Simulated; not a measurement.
Model: C(111) 1x1 surface, 12 top atoms, 3 bilayers, bottom bilayer H-capped and fixed, every top atom capped by H; cell 7.5 x 8.7 Å; two neighbouring H replaced by NH2; about 5 Å thick over the host's atoms, 36 atoms held. Method: PBE-D3(BJ) (plane waves to 420 eV, PAW). k mesh 2 x 1 x 1. The slab states were run without spin polarisation. Results hold for this slab, coverage and mesh. All energies are electronic energies at 0 K, without vibrations. Each state was relaxed from one prepared geometry.

End state of this step: NH3 attacks the fragment of SiH4 (twice exchanged) and H2 forms. Atoms near the product:

```
atom    x (Å)  y (Å)   z (Å)
------  -----  -----  ------
Si(a0)  2.001  3.200   9.319
H(a2)   1.698  4.279  14.052
H(a4)   3.090  2.539  10.116
N(c0)   1.033  3.860  10.578
H(c1)   1.923  4.678  13.455
H(c2)   0.128  4.290  10.412
H(c3)   1.130  3.535  11.533
```

What energy does it take to move H2 into the gas, one a cell, with the surface relaxed behind it, and what are its closest contacts before it leaves?

0.03 eV. Its closest contacts to the rest of the cell: H(c1)...H(c3) 2.37 Å, H(a2)...H(c3) 2.69 Å, H(c1)...N(c0) 3.12 Å.
